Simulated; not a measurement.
A thermal frame of MoTe2 (2H layers), cell Te48Mo24, with the crystal as the starting point [in the run: it stayed crystalline]. All values below come from PBE + D3(BJ), large-core Te (plane waves, PAW).

```
Quantity                                          Result
-----------------  -------------------------------------
plane-wave cutoff                                 420 eV
k-points                                          Γ only
spin               not polarised; no spin-orbit coupling
```

A check of the k-sampling: on the last frame of the same run a denser mesh moved the PBE + D3(BJ), large-core Te forces by 0.065 eV/Å rms, the static pressure by -0.32 GPa and the free energy by -17 meV/atom.

```xyz
72
Lattice="10.5213 0.0000 0.0000 0.0000 12.2112 0.0000 0.0000 0.0000 14.0665" Properties=species:S:1:pos:R:3:forces:R:3 pbc="T T T"
Mo    2.0096    0.9481   10.4282   0.304  -1.452   0.497
Mo    0.0001    2.0235    3.4662   0.654   0.012   0.278
Mo    3.6698    3.6846   10.4366   0.365   1.983   2.132
Mo    1.7472    5.0620    3.5369   1.788  -0.488  -1.360
Te    1.8752    1.0249    5.3961  -0.537  -0.307  -0.915
Te    0.3053    1.8826   12.2875  -0.355   0.576  -0.256
Te    0.2115    1.9327    8.7042   0.605  -0.020  -0.953
Te    1.7561    1.0168    1.7137   0.463  -0.147   0.275
Te    3.5483    3.9743    5.3876   0.038   0.813  -0.548
Te    2.0580    4.9546   12.3215  -0.555  -0.773  -0.451
Te    2.1611    4.8100    8.6252  -1.369   0.637  -0.429
Te    0.1185    4.1096    1.6059  -0.495  -0.231   0.670
Mo    1.9641    6.8737   10.4345   0.769  -0.096  -0.091
Mo   -0.0513    8.1472    3.4331   0.506  -1.145   0.830
Mo    3.6122    9.8110   10.4861   0.304   1.389   0.859
Mo    1.7826   11.1523    3.5394   0.110  -0.238  -0.127
Te    1.7391    7.0505    5.2747   0.241   0.955  -0.404
Te    0.1822    7.8793   12.2019   0.233   0.335   0.610
Te    0.3017    7.8637    8.6010  -0.958   0.341   0.241
Te    1.8539    7.1732    1.6421  -0.607  -0.579   0.403
Te    3.5376   10.0618    5.4385  -0.286   0.479  -1.263
Te    1.8753   10.9991   12.3255   0.328   0.051  -0.972
Te    1.9780   10.9059    8.6851  -0.380   0.944  -0.041
Te    0.0047   10.0556    1.7020   0.137   1.437  -0.506
Mo    5.4268    0.9457   10.6345  -0.749  -0.045  -1.313
Mo    3.5542    2.0895    3.5210   0.696  -1.164  -0.150
Mo    7.2581    3.8523   10.4317   0.237   0.745   0.701
Mo    5.2598    5.0032    3.4609   1.212  -0.071   1.191
Te    5.3894    0.9224    5.3580  -0.920   0.461  -0.203
Te    3.6036    1.8784   12.4404   0.447  -0.463  -0.235
Te    3.7696    1.9076    8.5945   0.098  -1.547  -0.421
Te    5.3580    1.0525    1.6921  -0.296   0.347   0.291
Te    7.0666    3.9806    5.4624   0.035   1.047  -1.123
Te    5.3845    4.8920   12.2541   0.559  -0.061  -0.664
Te    5.3902    4.9106    8.7581   0.750  -0.166  -0.591
Te    3.6506    4.0210    1.6631  -1.281   0.196  -0.111
Mo    5.4377    7.0036   10.4221  -0.467   0.551   0.724
Mo    3.5797    8.1759    3.4077   0.214  -0.175   0.964
Mo    7.3152   10.0893   10.4032  -0.141   0.159   0.751
Mo    5.0855   11.2515    3.4361   1.574  -1.143   0.202
Te    5.2664    7.0392    5.3101   0.145   0.188  -0.827
Te    3.5602    7.8831   12.3330   1.054   0.012  -0.088
Te    3.6237    7.9479    8.5688   0.667  -0.454   0.192
Te    5.3662    7.0006    1.6252  -0.419   0.461   0.209
Te    6.9472   10.0951    5.1509  -0.153   0.875   0.395
Te    5.4559   11.0350   12.2570  -0.220  -0.752  -0.046
Te    5.3507   11.0833    8.8351   0.291  -0.166  -0.428
Te    3.4601   10.2192    1.5804  -0.001  -0.172   0.361
Mo    9.1165    0.8480   10.4593  -1.165  -0.874   0.749
Mo    7.0809    2.0411    3.6240   1.089  -1.041  -1.302
Mo   10.8156    3.9809   10.4044  -0.883   0.038   1.142
Mo    8.8845    5.1815    3.5178  -0.544  -1.473  -0.588
Te    8.9416    1.0651    5.4385  -0.762  -0.463  -0.922
Te    7.2652    1.8399   12.3008   0.631   0.317   0.090
Te    7.2446    1.7743    8.7486  -0.247   0.325  -0.265
Te    8.8685    0.8813    1.6542  -0.613   1.366  -0.014
Te   10.6306    3.9970    5.2807  -0.788   0.436   0.462
Te    8.9761    4.8687   12.3290   0.138  -0.181  -0.810
Te    8.9801    4.9131    8.5180   0.031  -0.218   0.989
Te    7.1699    3.9809    1.6650  -0.251   0.452   0.981
Mo    9.0081    6.8548   10.4733  -0.050  -0.121  -0.970
Mo    7.0592    8.0853    3.4367  -0.339  -0.622  -0.569
Mo   10.6943    9.9457   10.4447  -0.458   0.442  -0.389
Mo    8.7713   11.2404    3.4779   0.051  -0.457   0.319
Te    8.7477    7.1517    5.2725   0.329   0.071   0.568
Te    7.2737    7.9658   12.2057  -0.411   0.256  -0.058
Te    7.3513    8.0334    8.6882  -0.674  -0.350  -0.255
Te    8.7973    7.1052    1.5748   0.038  -0.058   0.242
Te   10.4310   10.1882    5.2270   0.743  -0.336   0.646
Te    9.0101   10.9989   12.3256   0.051   0.156  -0.642
Te    8.9957   11.1453    8.4490   0.249  -0.749   1.437
Te    7.0739   10.1955    1.5880  -0.800  -0.053   0.899
```

**Question.** At which temperature was this frame sampled?
A) 150 K
B) 90 K
C) 420 K
D) 250 K

**Answer.** C, 420 K. The rms force component is 0.68 eV/Å.
